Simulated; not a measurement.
This concerns the formation energy of KC24 (P6/mmm) from the elements. Reaction: K (bcc) + 24 C (graphite) → KC24 (P6/mmm). A negative value means that the right-hand side lies lower. The value is per atom of the solid.

KC24 (P6/mmm), 25 atoms in the cell; this is a hypothetical structure built by hand, with K in every gallery between the carbon layers (stage 1), whereas real KC24 is a stage-2 compound with K in every other gallery, k-point mesh 6×5×5 on the run's own vectors.
```yaml
crystal:
  lattice:
    - [0.00000, 0.00000, 5.34902]
    - [8.56667, 0.00000, 0.00000]
    - [-4.28334, 7.41896, 0.00000]
  atoms:
    - { symbol: C, position: [0.00000, 0.16746, 0.16746] }
    - { symbol: C, position: [0.00000, 0.16746, 0.00000] }
    - { symbol: C, position: [0.00000, 0.50038, 0.33362] }
    - { symbol: C, position: [0.00000, 0.50038, 0.16675] }
    - { symbol: C, position: [0.00000, 0.66604, 0.66604] }
    - { symbol: C, position: [0.00000, 0.66638, 0.49962] }
    - { symbol: C, position: [0.00000, 0.66638, 0.16675] }
    - { symbol: C, position: [0.00000, 0.66604, 0.00000] }
    - { symbol: C, position: [0.00000, 0.83325, 0.49962] }
    - { symbol: C, position: [0.00000, 0.83325, 0.33362] }
    - { symbol: C, position: [0.00000, 0.00000, 0.83254] }
    - { symbol: C, position: [0.00000, 0.00000, 0.66604] }
    - { symbol: C, position: [0.00000, 0.00000, 0.33396] }
    - { symbol: C, position: [0.00000, 0.00000, 0.16746] }
    - { symbol: C, position: [0.00000, 0.16675, 0.66638] }
    - { symbol: C, position: [0.00000, 0.16675, 0.50038] }
    - { symbol: C, position: [0.00000, 0.33396, 0.00000] }
    - { symbol: C, position: [0.00000, 0.33362, 0.83325] }
    - { symbol: C, position: [0.00000, 0.33362, 0.50038] }
    - { symbol: C, position: [0.00000, 0.33396, 0.33396] }
    - { symbol: C, position: [0.00000, 0.49962, 0.83325] }
    - { symbol: C, position: [0.00000, 0.49962, 0.66638] }
    - { symbol: C, position: [0.00000, 0.83254, 0.00000] }
    - { symbol: C, position: [0.00000, 0.83254, 0.83254] }
    - { symbol: K, position: [0.50000, 0.00000, 0.00000] }
```

K (bcc, Im-3m), 1 atom in the cell, k-point mesh 16×16×16 on the run's own vectors. Conventional cell: a = b = c = 5.1737 Å, α = β = γ = 90.00°.

C (graphite, P6₃/mmc), 4 atoms in the cell, k-point mesh 18×18×6 on the run's own vectors. Conventional cell: a = b = 2.4650 Å, c = 6.7419 Å, α = β = 90.00°, γ = 120.00°.

Computed with an electronic-structure code (plane waves, PAW), the program's default PAW set, cutoff 420 eV, 500 eV for r2SCAN. The structures are at rest with PBE+D3(BJ); other levels are single points on them. Neutral cells; Fermi-Dirac smearing of at most 0.10 eV in the solids, energies taken to zero width. The lattices are those relaxed with PBE+D3(BJ), so at other levels the solids can be strained, which adds to the spread. Larger cells are relaxed from a start prepared with the learned potential CHGNet, on a coarser mesh till forces fall under 0.03 eV/Å, which some starts already meet. A dispersion term (D3(BJ), or D4 for r2SCAN) was computed beside these levels and is taken off wherever the name lacks it. Nuclei at rest; no vibrational terms. The structures are the rest points that the relaxations reached, not proven lowest.

**Question.** What is the computed value (r2SCAN)?

**Answer.** -0.02 eV/atom, for K (bcc) + 24 C (graphite) → KC24 (P6/mmm).

**Question.** What do the other levels give, and how wide is the spread?

**Answer.** 
```json
[
 {"Method": "PBE+D3(BJ)", "value (eV/atom)": "0.01", "less r2SCAN": "0.03"},
 {"Method": "r2SCAN+D4", "value (eV/atom)": "0.00", "less r2SCAN": "0.02"}
]
```

The levels span 0.03 eV/atom, from r2SCAN (-0.02) to PBE+D3(BJ) (0.01).

The program is a first-principles code.
